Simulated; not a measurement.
**Sc on the Al site (wurtzite AlN host)**

Level of theory: PBE, PAW (plane waves to 420 eV). The supercell holds 96 host sites (3×2×2 repeats of the orthorhombic 8-atom cell), with a 2×2×2 shifted k-point sampling for the final energies. Site at the start: the Al site. Finite-size correction: monopole term and site-potential alignment. Dielectric constants: PBE linear response of the host. Host gap at this level: 4.03 eV. A cell of this size leaves errors of a few tenths of an eV. PBE underestimates the host's gap, which shifts levels and can delocalise carriers. Spin–orbit coupling is left out. Each state is the lowest found from its start.

Formation energies E_f are given with the Fermi level at the valence-band maximum. Chemical conditions: Al-rich (Δμ(Al) = 0.00 eV, Δμ(Sc) = -1.81 eV, bounded by Al3Sc (Pm-3m); only phases computed here count, gases as isolated molecules at 0 K); N-rich (Δμ(Al) = -2.74 eV, Δμ(Sc) = -2.80 eV, bounded by wurtzite Al0.75Sc0.25N, ordered; only phases computed here count, gases as isolated molecules at 0 K). Reference phases: Al: fcc Al, Sc: hcp Sc. Rock-salt ScN, the stable nitride of scandium, isn't among the competing phases. It would hold Δμ(Sc) well below the N-rich value given here, so the N-rich E_f is a lower bound and doesn't show that Sc dissolves easily.

| charge | moment (μB) | largest move off a lattice site (Å) | image correction with alignment (eV) | E_f, Al-rich (eV) | E_f, N-rich (eV) |
|---|---|---|---|---|---|
| +1* | quenched | 0.16 | – | – | – |
| 0 | not spin-polarised | 0.17 | 0.00 | 1.89 | 0.14 |
| −1* | 1.0 | 0.22 | – | – | – |

* At this level the carrier isn't localised at the defect: at charge +1 holes occupy the valence band; at charge −1 electrons occupy the conduction band. Such a state is shallow or no state of the defect, and this cell gives it no level.

Starting moments that weren't kept: charge +1 began with 1 μB and ended with 0.0.

Flagged in the runs: a host whose relaxation on this sampling wasn't shown to rest, a strain field that reaches the edge of the cell.
